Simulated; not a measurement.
Adsorption energy and surface dipole of H on the unreconstructed (101) (indexed on the two-atom tetragonal cell) surface of TiAl (top plane Al + Ti), one in a 2x1 cell, started at the site 'top Al' but ending in the hollow between two Ti (1.92 Å) and one Al (1.97 Å), worked from the runs' numbers; total energies count from the potentials' own zero.

Method: RPBE, at the PBE geometry (plane waves to 420 eV, PAW).

Slab: 17 atoms, 7.1 Å thick at the start under the adsorbate (thin: gaps and levels are the slab's own); k 5x6x1, smearing 0.1 eV, dipole-corrected; single point; on the structure that PBE left; no spin, no spin-orbit, no U, no dispersion correction.

```tsv
quantity	value
slab with the adsorbate	-24373.493 eV
clean slab, same cell and mesh	-24356.667 eV
reference, ½ H2(g)	-16.036 eV
area of the cell	27.99 Å²
shift of the top vacuum level on adsorption	0.011 eV
```

Problem. What is the adsorption energy against this reference?

Solution. E(slab + adsorbate) − E(slab) − E(reference) = -0.79 eV, so the adsorbate is more stable on the surface than in the reference, at a coverage of 3.57 a nm².
